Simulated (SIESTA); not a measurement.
Band structure of MoS₂ (P1, 6 atoms in the cell).

```yaml
crystal:
  lattice:
    - [3.18543, 0.00000, 0.00000]
    - [-1.59272, 2.75866, 0.00000]
    - [0.00000, 0.00000, 13.17839]
  atoms:
    - { symbol: Mo, position: [0.00326, 0.00244, 0.25072] }
    - { symbol: Mo, position: [0.00293, 0.99844, 0.74778] }
    - { symbol: S, position: [0.32478, 0.66588, 0.36722] }
    - { symbol: S, position: [0.66227, 0.34144, 0.63465] }
    - { symbol: S, position: [0.66420, 0.32552, 0.86650] }
    - { symbol: S, position: [0.34257, 0.66629, 0.13313] }
```

Method: SIESTA with GGA PBEsol, numerical atomic orbitals TZP, PseudoDojo PBEsol standard norm-conserving potentials (rewritten from UPF to PSML).

Settings: XC.functional = GGA; XC.authors = PBEsol; potentials = PseudoDojo PBEsol standard; PAO.BasisSize = TZP; PAO.EnergyShift = 0.01 Ry; MeshCutoff = 300 Ry; kgrid.MonkhorstPack = 6 6 2; OccupationFunction = FD; ElectronicTemperature = 10 K; MaxSCFIterations = 150; SCF.Mixer.Method = Pulay; SCF.Mixer.Weight = 0.2; SCF.Mixer.History = 8; SCF.DM.Tolerance = 1.0E-04.

The starting cell comes from a database of computed structures (which also holds hypothetical and non-ambient phases and stackings), without a prior relaxation at this level. Its atoms were displaced at random from the sites of space group no. 194. Values carry the incompleteness of an atom-centred basis.

Problem. Predict the gap along the standard path and the places of the band edges.

Solution. The gap along the path is 0.94 eV, from Γ to K; the smallest direct gap on it is 1.54 eV.

Levels in eV from the top of the valence band on the path, bands 23 to 27:
```tsv
point	23	24	25	26	27
Γ	-2.11	-1.41	-0.83	0.00	2.10
M	-1.60	-1.51	-1.31	-1.07	1.55
K	-2.68	-2.65	-0.64	-0.60	0.94
A	-2.11	-2.10	-0.34	-0.18	2.10
L	-1.58	-1.53	-1.20	-1.12	1.55
H	-2.67	-2.64	-0.64	-0.59	0.94
```

Higher empty bands are left out: an atom-centred basis made for the valence describes them poorly.
